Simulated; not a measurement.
Start of a relaxation of (AlN)7/(TiN)7 rock salt (110) superlattice on MgO (AlN held in this type, which need not be the stable form):

```yaml
crystal:
  lattice:
    - [3.00776, 0.00000, 0.00000]
    - [0.00000, 4.25361, 0.00000]
    - [0.00000, 0.00000, 20.29637]
  atoms:
    - { symbol: Al, position: [0.00000, 0.00000, 0.00000] }
    - { symbol: N, position: [0.00000, 0.50000, 0.00000] }
    - { symbol: Al, position: [0.50000, 0.50000, 0.06876] }
    - { symbol: N, position: [0.50000, 0.00000, 0.06876] }
    - { symbol: Al, position: [0.00000, 0.00000, 0.13752] }
    - { symbol: N, position: [0.00000, 0.50000, 0.13752] }
    - { symbol: Al, position: [0.50000, 0.50000, 0.20628] }
    - { symbol: N, position: [0.50000, 0.00000, 0.20628] }
    - { symbol: Al, position: [0.00000, 0.00000, 0.27504] }
    - { symbol: N, position: [0.00000, 0.50000, 0.27504] }
    - { symbol: Al, position: [0.50000, 0.50000, 0.34381] }
    - { symbol: N, position: [0.50000, 0.00000, 0.34381] }
    - { symbol: Al, position: [0.00000, 0.00000, 0.41257] }
    - { symbol: N, position: [0.00000, 0.50000, 0.41257] }
    - { symbol: Ti, position: [0.50000, 0.50000, 0.48400] }
    - { symbol: N, position: [0.50000, 0.00000, 0.48400] }
    - { symbol: Ti, position: [0.00000, 0.00000, 0.55809] }
    - { symbol: N, position: [0.00000, 0.50000, 0.55809] }
    - { symbol: Ti, position: [0.50000, 0.50000, 0.63219] }
    - { symbol: N, position: [0.50000, 0.00000, 0.63219] }
    - { symbol: Ti, position: [0.00000, 0.00000, 0.70628] }
    - { symbol: N, position: [0.00000, 0.50000, 0.70628] }
    - { symbol: Ti, position: [0.50000, 0.50000, 0.78038] }
    - { symbol: N, position: [0.50000, 0.00000, 0.78038] }
    - { symbol: Ti, position: [0.00000, 0.00000, 0.85448] }
    - { symbol: N, position: [0.00000, 0.50000, 0.85448] }
    - { symbol: Ti, position: [0.50000, 0.50000, 0.92857] }
    - { symbol: N, position: [0.50000, 0.00000, 0.92857] }
```

Method: PBE (plane waves to 420 eV, PAW). Spin–orbit coupling is left out; the runs are not spin-polarised. Its k-point mesh 12×9×2, Fermi–Dirac width 0.05 eV.

Held fixed: cell quantities a, b, angles; free forces relaxed under 0.02 eV/Å.

Question: What does it relax into, and how much energy is released?

Answer: The energy falls by 0.555 eV, and the end has space group Pmmm, which the start had and the run cannot lower.

```yaml
crystal:
  lattice:
    - [3.00776, 0.00000, 0.00000]
    - [0.00000, 4.25361, 0.00000]
    - [0.00000, 0.00000, 20.51002]
  atoms:
    - { symbol: Al, position: [0.00000, 0.00000, 0.99802] }
    - { symbol: N, position: [0.00000, 0.50000, 0.99937] }
    - { symbol: Al, position: [0.50000, 0.50000, 0.06676] }
    - { symbol: N, position: [0.50000, 0.00000, 0.06710] }
    - { symbol: Al, position: [0.00000, 0.00000, 0.13686] }
    - { symbol: N, position: [0.00000, 0.50000, 0.13685] }
    - { symbol: Al, position: [0.50000, 0.50000, 0.20628] }
    - { symbol: N, position: [0.50000, 0.00000, 0.20628] }
    - { symbol: Al, position: [0.00000, 0.00000, 0.27571] }
    - { symbol: N, position: [0.00000, 0.50000, 0.27572] }
    - { symbol: Al, position: [0.50000, 0.50000, 0.34581] }
    - { symbol: N, position: [0.50000, 0.00000, 0.34546] }
    - { symbol: Al, position: [0.00000, 0.00000, 0.41455] }
    - { symbol: N, position: [0.00000, 0.50000, 0.41319] }
    - { symbol: Ti, position: [0.50000, 0.50000, 0.49087] }
    - { symbol: N, position: [0.50000, 0.00000, 0.48321] }
    - { symbol: Ti, position: [0.00000, 0.00000, 0.56167] }
    - { symbol: N, position: [0.00000, 0.50000, 0.56013] }
    - { symbol: Ti, position: [0.50000, 0.50000, 0.63081] }
    - { symbol: N, position: [0.50000, 0.00000, 0.63375] }
    - { symbol: Ti, position: [0.00000, 0.00000, 0.70628] }
    - { symbol: N, position: [0.00000, 0.50000, 0.70628] }
    - { symbol: Ti, position: [0.50000, 0.50000, 0.78176] }
    - { symbol: N, position: [0.50000, 0.00000, 0.77882] }
    - { symbol: Ti, position: [0.00000, 0.00000, 0.85090] }
    - { symbol: N, position: [0.00000, 0.50000, 0.85244] }
    - { symbol: Ti, position: [0.50000, 0.50000, 0.92170] }
    - { symbol: N, position: [0.50000, 0.00000, 0.92936] }
```
